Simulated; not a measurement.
**Effect of uniaxial strain ε_yy = −4.07 % on ZnS**

Base system: ZnS in the wurtzite structure (space group P6_3mc, No. 186; a = 3.845 Å, c = 6.306 Å). Axes: x lies along a and z along c of the hexagonal cell.

One thing is altered: uniaxial strain ε_yy = −4.07 %, all other strain components held at zero; the atoms relax in the strained cell.

Level of theory: PBE (PAW; 420 eV plane waves; no spin-orbit coupling), earlier PAW set. Γ-centred 10×10×5 mesh, Fermi–Dirac width 0.05 eV.

The volume per atom shrinks by 0.822 Å³, from 20.19 Å³ to 19.36 Å³ and the space group goes from P6_3mc (No. 186) to Cmc2_1 (No. 36). The energy goes up by 13 meV/atom and the pressure (mean of the normal stresses, compression positive) goes from zero to 3.05 GPa. The band gap rises by 0.02 eV to 2.09 eV and the gap character is still direct at Γ. The electron mass (principal values) becomes 0.15, 0.18, 0.20 mₑ (at Γ) (base: 0.16, 0.18, 0.18 mₑ (at Γ)) and the valence-band top at Γ (three highest levels, from the VBM) goes from 0.00, 0.00, -0.07 eV to 0.00, -0.17, -0.28 eV. The stress (xx, yy, zz, yz, xz, xy; compression positive) is (2.44, 4.97, 1.75, 0.00, 0.00, 0.00) GPa.

Final structure:

```xyz
4
Lattice="3.8451 0.0000 0.0000 -1.9226 3.1945 0.0000 0.0000 0.0000 6.3057" Properties=species:S:1:pos:R:3 pbc="T T T"
Zn     1.9226     1.0641     6.2915
Zn     0.0000     2.1304     3.1386
S      1.9226     1.1040     3.9566
S      0.0000     2.0904     0.8037
```

Cost of the whole job for the changed cell (relaxation, final SCF and bands): very roughly 2.4 core-minutes.

Masses are band curvatures over ±0.01 Å⁻¹ around the edge. Whether these cells are dynamically stable was not tested. Labels are those of the standard path for the cell's own space group.
